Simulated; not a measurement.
Consider SiC in the zinc blende structure (space group F-43m, No. 216; a = 4.380 Å). Axes: x, y, z lie along the cube axes.

All numbers come from DFT with PBE, PAW potentials and a 420 eV plane-wave cutoff, no spin-orbit coupling.

Strains are applied to the cell and any free atomic positions relax; under biaxial strain the out-of-plane vector relaxes too.

One change was made to it. Results:

The pressure (mean of the normal stresses, compression positive) goes from zero to 9.46 GPa; the valley order (the lowest conduction-band minima on the path, energy above the VBM, named in the base's zone) changes from X along ⟨100⟩ 1.37 eV to X along [010] 1.07 eV; X along [001] 1.53 eV; the smallest direct gap is nearly the same (4.53 eV against 4.52 eV).

Problem. Name the change that was made.
A. biaxial strain −0.50 %, plane normal [001], relaxed out of plane
B. biaxial strain −2.00 %, plane normal [001], relaxed out of plane
C. biaxial strain −3.00 %, plane normal [001], relaxed out of plane

Solution. C, biaxial strain −3.00 %, plane normal [001], relaxed out of plane. For comparison, the valley order in the other runs: biaxial strain −0.50 %, plane normal [001], relaxed out of plane gives X along [010] 1.32 eV; X along [001] 1.40 eV; biaxial strain −2.00 %, plane normal [001], relaxed out of plane gives X along [010] 1.17 eV; X along [001] 1.48 eV.

No phonon test of stability was made.
